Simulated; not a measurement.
Structure of amorphous Si26O46 (periodic cell): The frame is taken from the quench, at a set temperature of 300 K (mean kinetic temperature of the stretch 301 K), run with the CHGNet potential and a short-range wall. O atoms were pushed apart under 1.9 Å during the dynamics, to hinder bonds among them. The volume is set by the preparation, not predicted. It is a model cell: composition and starting density were chosen by hand, and all elements were melted together. Formal charges leave 12 electrons over. Levels lie close to the Fermi energy in this frame, and no moments were tried. The stretch lasted under a few ps.

```yaml
crystal:
  lattice:
    - [10.16936, 0.00000, 0.00000]
    - [0.00000, 10.16936, 0.00000]
    - [0.00000, 0.00000, 10.16936]
  atoms:
    - { symbol: Si, position: [0.24146, 0.42121, 0.07499] }
    - { symbol: Si, position: [0.24613, 0.55494, 0.56737] }
    - { symbol: Si, position: [0.82797, 0.68364, 0.04253] }
    - { symbol: Si, position: [0.16434, 0.79447, 0.70063] }
    - { symbol: Si, position: [0.61333, 0.91385, 0.99672] }
    - { symbol: Si, position: [0.12145, 0.67084, 0.95477] }
    - { symbol: Si, position: [0.56956, 0.02829, 0.45259] }
    - { symbol: Si, position: [0.50305, 0.47694, 0.67558] }
    - { symbol: Si, position: [0.86668, 0.18136, 0.56468] }
    - { symbol: Si, position: [0.23648, 0.07774, 0.34601] }
    - { symbol: Si, position: [0.12438, 0.07217, 0.70571] }
    - { symbol: Si, position: [0.04352, 0.16103, 0.88976] }
    - { symbol: Si, position: [0.84293, 0.70061, 0.34908] }
    - { symbol: Si, position: [0.10622, 0.44857, 0.34363] }
    - { symbol: Si, position: [0.78945, 0.45562, 0.54302] }
    - { symbol: Si, position: [0.26607, 0.13946, 0.05544] }
    - { symbol: Si, position: [0.37980, 0.20167, 0.58133] }
    - { symbol: Si, position: [0.66447, 0.44452, 0.93125] }
    - { symbol: Si, position: [0.33495, 0.87512, 0.92392] }
    - { symbol: Si, position: [0.56122, 0.67396, 0.34070] }
    - { symbol: Si, position: [0.74878, 0.14442, 0.85243] }
    - { symbol: Si, position: [0.02833, 0.37417, 0.69415] }
    - { symbol: Si, position: [0.68908, 0.06482, 0.25223] }
    - { symbol: Si, position: [0.49984, 0.52241, 0.18297] }
    - { symbol: Si, position: [0.94126, 0.97339, 0.35895] }
    - { symbol: Si, position: [0.41013, 0.87993, 0.47545] }
    - { symbol: O, position: [0.09006, 0.92701, 0.64378] }
    - { symbol: O, position: [0.24602, 0.50306, 0.41447] }
    - { symbol: O, position: [0.73057, 0.79676, 0.99560] }
    - { symbol: O, position: [0.30149, 0.85015, 0.76668] }
    - { symbol: O, position: [0.28873, 0.20203, 0.44555] }
    - { symbol: O, position: [0.64248, 0.49718, 0.59113] }
    - { symbol: O, position: [0.78800, 0.54535, 0.95895] }
    - { symbol: O, position: [0.89010, 0.12091, 0.92152] }
    - { symbol: O, position: [0.08849, 0.69090, 0.79446] }
    - { symbol: O, position: [0.81229, 0.65604, 0.19891] }
    - { symbol: O, position: [0.38497, 0.58098, 0.64631] }
    - { symbol: O, position: [0.65690, 0.00876, 0.87276] }
    - { symbol: O, position: [0.07963, 0.04832, 0.32641] }
    - { symbol: O, position: [0.86027, 0.55620, 0.43594] }
    - { symbol: O, position: [0.27811, 0.92707, 0.38958] }
    - { symbol: O, position: [0.69763, 0.29154, 0.89301] }
    - { symbol: O, position: [0.52880, 0.15529, 0.53398] }
    - { symbol: O, position: [0.77254, 0.16667, 0.69281] }
    - { symbol: O, position: [0.31150, 0.11992, 0.20704] }
    - { symbol: O, position: [0.28170, 0.12668, 0.67853] }
    - { symbol: O, position: [0.49053, 0.83723, 0.94220] }
    - { symbol: O, position: [0.18948, 0.70491, 0.57175] }
    - { symbol: O, position: [0.53460, 0.68675, 0.18514] }
    - { symbol: O, position: [0.89092, 0.03490, 0.49904] }
    - { symbol: O, position: [0.98313, 0.70957, 0.02279] }
    - { symbol: O, position: [0.55915, 0.49647, 0.81943] }
    - { symbol: O, position: [0.31582, 0.29184, 0.00431] }
    - { symbol: O, position: [0.54921, 0.50506, 0.34097] }
    - { symbol: O, position: [0.22784, 0.78123, 0.01004] }
    - { symbol: O, position: [0.69111, 0.74004, 0.40521] }
    - { symbol: O, position: [0.34968, 0.51235, 0.14199] }
    - { symbol: O, position: [0.43487, 0.73728, 0.41204] }
    - { symbol: O, position: [0.03398, 0.32498, 0.84480] }
    - { symbol: O, position: [0.16194, 0.44869, 0.65252] }
    - { symbol: O, position: [0.78721, 0.30150, 0.48175] }
    - { symbol: O, position: [0.10696, 0.13653, 0.04203] }
    - { symbol: O, position: [0.16733, 0.51852, 0.96785] }
    - { symbol: O, position: [0.42685, 0.34095, 0.64204] }
    - { symbol: O, position: [0.33056, 0.02819, 0.96641] }
    - { symbol: O, position: [0.59381, 0.99162, 0.13380] }
    - { symbol: O, position: [0.15309, 0.38046, 0.20449] }
    - { symbol: O, position: [0.58623, 0.43851, 0.07408] }
    - { symbol: O, position: [0.95760, 0.80974, 0.37338] }
    - { symbol: O, position: [0.88605, 0.44194, 0.67532] }
    - { symbol: O, position: [0.01762, 0.23577, 0.59845] }
    - { symbol: O, position: [0.83488, 0.99611, 0.23917] }
```

These are PBE, scalar-relativistic without spin-orbit coupling (plane waves to 420 eV, PAW) values and carry that method's errors. Sampling: the zone centre alone; Fermi-Dirac width 0.02 eV; no spin polarisation. One k-point is coarse where levels lie close to the Fermi energy, as here: forces can move by some tenths of an eV/Å on a denser mesh.

Task: What static pressure (without the ions' kinetic part) does the frame have on this sampling and cutoff?

Result: 0.99 GPa

Task: Which atoms bear the largest forces, and how large is the r.m.s. force component?

Result: Si13 (3.21 eV/Å along [-0.55, -0.71, 0.45]), Si7 (3.19 eV/Å along [0.66, -0.62, -0.44]), Si12 (3.09 eV/Å along [-0.50, 0.43, 0.75]), O47 (2.98 eV/Å along [-0.94, -0.33, -0.13]), O46 (2.96 eV/Å along [-0.72, -0.42, 0.55]), Si5 (2.87 eV/Å along [0.96, -0.25, -0.07]), O43 (2.60 eV/Å along [-0.58, 0.54, 0.61]), O38 (2.57 eV/Å along [0.32, 0.95, 0.05]). The r.m.s. component is 0.92 eV/Å.
